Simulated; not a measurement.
Starting structure for a constructed model of the (111) surface of fcc Au, p(2x2), one Au adatom (bottom of the slab: a bare face, its two planes held).

```yaml
crystal:
  lattice:
    - [5.87918, 0.00000, 0.00000]
    - [-2.93959, 5.09152, 0.00000]
    - [0.00000, 0.00000, 30.50000]
  atoms:
    - { symbol: Au, position: [0.16667, 0.83333, 0.26594] }
    - { symbol: Au, position: [0.16667, 0.33333, 0.26594] }
    - { symbol: Au, position: [0.66667, 0.83333, 0.26594] }
    - { symbol: Au, position: [0.66667, 0.33333, 0.26594] }
    - { symbol: Au, position: [0.33333, 0.66667, 0.34463] }
    - { symbol: Au, position: [0.33333, 0.16667, 0.34463] }
    - { symbol: Au, position: [0.83333, 0.66667, 0.34463] }
    - { symbol: Au, position: [0.83333, 0.16667, 0.34463] }
    - { symbol: Au, position: [0.50000, 0.50000, 0.42332] }
    - { symbol: Au, position: [0.50000, 0.00000, 0.42332] }
    - { symbol: Au, position: [0.00000, 0.50000, 0.42332] }
    - { symbol: Au, position: [0.00000, 0.00000, 0.42332] }
    - { symbol: Au, position: [0.66667, 0.33333, 0.50202] }
    - { symbol: Au, position: [0.66667, 0.83333, 0.50202] }
    - { symbol: Au, position: [0.16667, 0.33333, 0.50202] }
    - { symbol: Au, position: [0.16667, 0.83333, 0.50202] }
    - { symbol: Au, position: [0.83333, 0.16667, 0.58071] }
    - { symbol: Au, position: [0.83333, 0.66667, 0.58071] }
    - { symbol: Au, position: [0.33333, 0.16667, 0.58071] }
    - { symbol: Au, position: [0.33333, 0.66667, 0.58071] }
    - { symbol: Au, position: [0.00000, 0.00000, 0.65941] }
    - { symbol: Au, position: [0.00000, 0.50000, 0.65941] }
    - { symbol: Au, position: [0.50000, 0.00000, 0.65941] }
    - { symbol: Au, position: [0.50000, 0.50000, 0.65941] }
    - { symbol: Au, position: [0.16667, 0.83333, 0.73406] }
```

These are PBE (plane waves to 420 eV, PAW) values and carry that method's errors.

Slab: 25 atoms, 14.3 Å thick at the start; k 8x8x1, smearing 0.1 eV, dipole-corrected; 8 atoms held, the rest relaxed; symmetry of the start imposed; no spin, no spin-orbit, no U. Held atoms (counted from 1): 1, 2, 3, 4, 5, 6, 7, 8.

Task: Which atoms move most when this structure relaxes, how far, and what energy is gained?

Result: the energy falls by 0.095 eV. It is one candidate, not shown to be the stable structure of the face. Moves over a fifth of the largest (Å, atoms counted from 1):

| atom | Δx | Δy | Δz |
|---|---|---|---|
| Au25 | 0.00 | 0.00 | -0.18 |
| Au24 | 0.00 | 0.00 | -0.06 |
| Au18 | 0.00 | 0.00 | -0.05 |
| Au19 | 0.00 | 0.00 | -0.05 |
| Au20 | 0.00 | 0.00 | -0.05 |
| Au21 | -0.03 | 0.02 | -0.01 |
| Au22 | 0.00 | -0.04 | -0.01 |
| Au23 | 0.03 | 0.02 | -0.01 |

Path of the relaxation:

| step | E − E_final (eV) | largest force component (eV/Å) |
|---|---|---|
| 1 | 0.095 | 0.836 |
| 2 | 0.005 | 0.104 |
| 3 | 0.000 | 0.032 |
| 4 | 0.000 | 0.001 |
